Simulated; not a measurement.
Terminations of the (001) face of beta Ga2O3 against the chemical potential of O. Δμ(O) runs from -3.04 eV (Ga-rich) to 0 (O-rich), a span set by the bulk's formation energy; reservoirs: alpha gallium, ½ O2(g). Values are surface energies in J/m², without vibrational terms. Labels give the top and bottom planes; other terminations than these are not in the comparison.

Computed with PBE (plane waves to 420 eV, PAW).

Terminations: O / O (stoichiometric); Ga / Ga (excess 1.33 Ga).

### Question
Which termination is lowest at each limit, and at what surface energy?

### Answer
Ga-rich: Ga / Ga (excess 1.33 Ga), 1.3 J/m²; O-rich: O / O (stoichiometric), 1.63 J/m².
